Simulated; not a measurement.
Starting geometry of a relaxation of a model of amorphous Si20O32C6H16, as a machine-learned potential (CHGNet) left it. It is a model cell: composition and starting density were chosen by hand, and all elements were melted together.

```yaml
crystal:
  lattice:
    - [10.23396, 0.00000, 0.00000]
    - [0.00000, 10.23396, 0.00000]
    - [0.00000, 0.00000, 10.23396]
  atoms:
    - { symbol: Si, position: [0.16949, 0.11704, 0.93267] }
    - { symbol: Si, position: [0.09459, 0.91577, 0.14328] }
    - { symbol: Si, position: [0.84928, 0.67571, 0.39454] }
    - { symbol: Si, position: [0.06808, 0.39306, 0.00216] }
    - { symbol: Si, position: [0.34417, 0.01927, 0.58369] }
    - { symbol: Si, position: [0.79918, 0.92986, 0.24647] }
    - { symbol: Si, position: [0.67159, 0.89163, 0.73577] }
    - { symbol: Si, position: [0.85240, 0.50601, 0.53868] }
    - { symbol: Si, position: [0.35585, 0.00396, 0.27973] }
    - { symbol: Si, position: [0.69390, 0.66087, 0.75111] }
    - { symbol: Si, position: [0.27930, 0.48422, 0.84882] }
    - { symbol: Si, position: [0.48765, 0.11475, 0.72725] }
    - { symbol: Si, position: [0.48795, 0.47322, 0.75106] }
    - { symbol: Si, position: [0.60149, 0.14742, 0.22765] }
    - { symbol: Si, position: [0.23055, 0.62171, 0.09488] }
    - { symbol: Si, position: [0.47958, 0.74077, 0.17588] }
    - { symbol: Si, position: [0.13991, 0.20125, 0.22166] }
    - { symbol: Si, position: [0.08760, 0.14014, 0.63586] }
    - { symbol: Si, position: [0.67628, 0.30645, 0.63836] }
    - { symbol: Si, position: [0.87923, 0.94269, 0.52974] }
    - { symbol: O, position: [0.38529, 0.86511, 0.21018] }
    - { symbol: O, position: [0.59015, 0.56808, 0.82777] }
    - { symbol: O, position: [0.52530, 0.74960, 0.02517] }
    - { symbol: O, position: [0.09163, 0.13168, 0.79748] }
    - { symbol: O, position: [0.34426, 0.53657, 0.71196] }
    - { symbol: O, position: [0.32658, 0.15189, 0.93155] }
    - { symbol: O, position: [0.13189, 0.49206, 0.11170] }
    - { symbol: O, position: [0.59817, 0.73508, 0.28411] }
    - { symbol: O, position: [0.39657, 0.99506, 0.43300] }
    - { symbol: O, position: [0.68007, 0.39821, 0.09204] }
    - { symbol: O, position: [0.77863, 0.97067, 0.64930] }
    - { symbol: O, position: [0.74131, 0.78840, 0.84537] }
    - { symbol: O, position: [0.11082, 0.23493, 0.04094] }
    - { symbol: O, position: [0.26907, 0.61561, 0.94066] }
    - { symbol: O, position: [0.91383, 0.40422, 0.97360] }
    - { symbol: O, position: [0.69379, 0.02483, 0.17316] }
    - { symbol: O, position: [0.36681, 0.61896, 0.17963] }
    - { symbol: O, position: [0.80900, 0.57276, 0.68707] }
    - { symbol: O, position: [0.56774, 0.99141, 0.80138] }
    - { symbol: O, position: [0.55861, 0.41648, 0.62382] }
    - { symbol: O, position: [0.78403, 0.35458, 0.53113] }
    - { symbol: O, position: [0.23365, 0.13931, 0.57438] }
    - { symbol: O, position: [0.01470, 0.01216, 0.57450] }
    - { symbol: O, position: [0.44463, 0.11454, 0.20432] }
    - { symbol: O, position: [0.61717, 0.76401, 0.64838] }
    - { symbol: O, position: [0.73653, 0.29493, 0.78610] }
    - { symbol: O, position: [0.90459, 0.78870, 0.50266] }
    - { symbol: O, position: [0.13829, 0.41114, 0.85958] }
    - { symbol: O, position: [0.93608, 0.92468, 0.15944] }
    - { symbol: O, position: [0.82763, 0.99998, 0.38930] }
    - { symbol: O, position: [0.13601, 0.97768, 0.99893] }
    - { symbol: O, position: [0.59574, 0.17059, 0.62002] }
    - { symbol: C, position: [0.41914, 0.36218, 0.87846] }
    - { symbol: C, position: [0.64468, 0.30038, 0.14229] }
    - { symbol: C, position: [0.39996, 0.22512, 0.84137] }
    - { symbol: C, position: [0.17536, 0.02644, 0.26414] }
    - { symbol: C, position: [0.20257, 0.67166, 0.44865] }
    - { symbol: C, position: [0.74090, 0.75247, 0.26084] }
    - { symbol: H, position: [0.84351, 0.40070, 0.03988] }
    - { symbol: H, position: [0.61222, 0.77513, 0.99478] }
    - { symbol: H, position: [0.46515, 0.36506, 0.97641] }
    - { symbol: H, position: [0.01642, 0.26058, 0.60438] }
    - { symbol: H, position: [0.13054, 0.60218, 0.40935] }
    - { symbol: H, position: [0.17094, 0.77180, 0.42722] }
    - { symbol: H, position: [0.01490, 0.25209, 0.26932] }
    - { symbol: H, position: [0.24815, 0.29268, 0.24044] }
    - { symbol: H, position: [0.20952, 0.65881, 0.55472] }
    - { symbol: H, position: [0.27747, 0.89984, 0.62642] }
    - { symbol: H, position: [0.76730, 0.69981, 0.17003] }
    - { symbol: H, position: [0.80975, 0.34659, 0.81928] }
    - { symbol: H, position: [0.14977, 0.75175, 0.12517] }
    - { symbol: H, position: [0.13089, 0.00579, 0.36173] }
    - { symbol: H, position: [0.29864, 0.65269, 0.40540] }
    - { symbol: H, position: [0.62628, 0.17406, 0.36687] }
```

Method: PBE, scalar-relativistic without spin-orbit coupling (plane waves to 420 eV, PAW). Sampling: the zone centre alone; Fermi-Dirac width 0.02 eV; no spin polarisation. The cell may change its shape at fixed volume.

Bonds are counted up to Si-Si 2.60 Å, Si-O 2.00 Å, Si-C 2.19 Å, Si-H 1.70 Å, O-O 1.58 Å, O-C 1.66 Å, O-H 1.20 Å, C-C 1.78 Å, C-H 1.32 Å, H-H 0.90 Å. Two cations that share two anions don't count as bonded, nor two that share one unless they lie closer than Si-Si 2.38 Å, Si-C 2.00 Å, C-C 1.63 Å.

Task: What does the relaxation do?

Result: The energy falls by 79 meV/atom in 73 steps, and the largest force component goes from 1.28 to 0.021 eV/Å. The run converged. Stress components of up to 0.5 GPa stay. Mean coordination at one set of cut-offs (metal atoms count anions alone where O, N, F or Cl are present): Si 3.95 to 3.75, O 2.00 to 2.00, C 3.50 to 3.50, H 1.00 to 1.00. Part of silicon's drop is an effect of the cut-offs: the pair Si11-Si13, which shares an oxygen, only slips past the 2.38 Å limit. A later run seeded with moments lost them.

Task: Which 12 atoms move most, and how (Å, apart from the cell's own change and a common shift)?

Result: 
```json
[
 {"atom": "O35", "dx": "0.14", "dy": "-1.08", "dz": "0.82"},
 {"atom": "H61", "dx": "0.46", "dy": "0.19", "dz": "1.13"},
 {"atom": "H63", "dx": "0.92", "dy": "-0.45", "dz": "0.45"},
 {"atom": "H70", "dx": "-0.47", "dy": "0.94", "dz": "-0.30"},
 {"atom": "H69", "dx": "-0.22", "dy": "0.93", "dz": "-0.40"},
 {"atom": "H73", "dx": "0.28", "dy": "0.54", "dz": "0.81"},
 {"atom": "O49", "dx": "-0.21", "dy": "0.97", "dz": "0.09"},
 {"atom": "Si3", "dx": "0.26", "dy": "0.70", "dz": "-0.64"},
 {"atom": "O34", "dx": "0.52", "dy": "-0.78", "dz": "0.09"},
 {"atom": "H62", "dx": "0.81", "dy": "0.33", "dz": "0.29"},
 {"atom": "H71", "dx": "0.33", "dy": "-0.76", "dz": "-0.36"},
 {"atom": "O43", "dx": "-0.15", "dy": "0.75", "dz": "-0.31"}
]
```
